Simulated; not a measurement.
CsPbBr3 (cubic perovskite type) under epitaxial strain on (001)

In-plane vectors held, the normal and the atoms relaxed at PBE; strains carry about 0.1 % of mesh error. Materials are held in the type named, stable or not. Perovskites are cubic and untilted by symmetry.

Methods: PBE (plane waves to 420 eV, PAW); r2SCAN (plane waves to 500 eV, PAW); PBE with spin-orbit coupling (plane waves to 420 eV, PAW); HSE06 (plane waves to 420 eV, PAW); HSE06 with spin-orbit coupling (plane waves to 420 eV, PAW). Geometries and values that name no level are of the first. Values not marked SOC have no spin–orbit coupling. HSE06 ran on meshes of its own (4×4×3, 3×3×3, 4×4×4, 3×3×4); its edges and gaps are taken over the mesh and over extra points off it, mostly where PBE has its edges.

```
in-plane lattice of  strain a1 (%)  strain a2 (%)  strain along the normal (%)  PBE gap (eV)  HSE06 gap (eV)  HSE06+SOC gap (eV)
-------------------  -------------  -------------  ---------------------------  ------------  --------------  ------------------
CsSnBr3 -3 %                 -4.78          -4.78                        +1.65          1.11            1.66                0.60
CsPbCl3                      -4.45          -4.45                        +1.52          1.17            1.72                   –
CsSnBr3 -2 %                 -3.80          -3.80                          [?]           [?]            1.83                0.72
CsPbCl3 +1 %                 -3.49          -3.49                        +1.16          1.32            1.88                0.75
CsPbBr3 -3 %                 -3.00          -3.00                        +0.93          1.39            1.96                0.81
CsPbBr3 -2 %                 -2.00          -2.00                        +0.61          1.54            2.11                0.91
CsSnBr3                      -1.83          -1.83                        +0.56          1.56            2.14                   –
CsPbBr3 -1 %                 -1.00          -1.00                          [?]          1.66            2.25                0.99
CsSnBr3 +1 %                 -0.85          -0.85                        +0.24          1.68            2.27                1.00
CsSnBr3 +2 %                 +0.13          +0.13                        -0.09          1.78            2.41                1.08
CsSnBr3 +3 %                 +1.11          +1.11                        -0.37          1.81            2.42                1.14
CsPbBr3 +2 %                 +2.00          +2.00                        -0.64          1.83            2.45                1.19
CsPbBr3 +3 %                 +3.00          +3.00                        -0.94          1.85            2.48                1.24
```

What belongs in the gaps?


- CsPbBr3 -1 %, strain along the normal (%): +0.29
- CsSnBr3 -2 %, strain along the normal (%): +1.27
- CsSnBr3 -2 %, PBE gap (eV): 1.27
